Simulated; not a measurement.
The starting structures come from a database of crystals and need not be the phases stable at ambient conditions.

By PBEsol, the system below comes out a metal.

```xyz
6
Lattice="3.0297 0.0000 0.0000 0.0000 6.9895 0.0000 0.0000 3.4948 3.4948" Properties=species:S:1:pos:R:3 pbc="T T T"
Ti     1.5149     1.4188     0.0000
Ti     1.5149     5.5707     0.0000
Ti     0.0000     6.9895     2.0760
Ti     0.0000     3.4948     1.4188
N      1.5149     3.4948     0.0000
N      0.0000     0.0000     0.0000
```

The cell is taken as given; by PBEsol it stands under a pressure of -5.3 GPa.

The current flows along the normal of the first two printed cell vectors, the (110) plane of the conventional cell. No spin-orbit coupling; the value is a mean over 0.1 eV about the Fermi level.

State the ballistic conductance per area according to PBEsol.

0.45 × 10¹⁵ S/m² for both spins.
